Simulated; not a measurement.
## Si interstitial in CoSi (P2_13)

Computed with PBE, PAW (plane waves to 420 eV). Details: 64-site cell; 4×4×4 shifted k-points; start: void with 3Co3Si nearest; no Hubbard U; not converged in cell size; the relaxation kept the symmetry of the starting site; relaxed from one start, so a lower configuration may exist; flagged in the runs: a host that isn't quite at rest in this cell.

Neighbours after relaxation, in Å: of the Si atom: Co 2.16, Si 2.16, Si 2.16, Si 2.16, Co 2.33, Co 2.33, Co 2.33.

Formation energies E_f are those of the neutral cell. Chemical conditions: Co-rich (Δμ(Si) = -1.09 eV, bounded by Co2Si (Pnma); only phases computed here count, gases as isolated molecules at 0 K); Si-rich (Δμ(Si) = -0.19 eV, bounded by fluorite-type CoSi2; only phases computed here count, gases as isolated molecules at 0 K). Reference phases: Si: silicon.

The name describes the start; the neighbours show where the added atom ended.

```json
[
 {"charge": "0", "moment (μB)": "not spin-polarised", "point group": "C3", "largest move off a lattice site (Å)": "0.60", "E_f, Co-rich (eV)": "7.25", "E_f, Si-rich (eV)": "6.35"}
]
```

Point groups are those of the whole cell at tolerances of 0.03 and 0.1 Å ("near" where only the looser one holds); none is given for unsettled states.

Flagged in the runs: a host that isn't quite at rest in this cell.
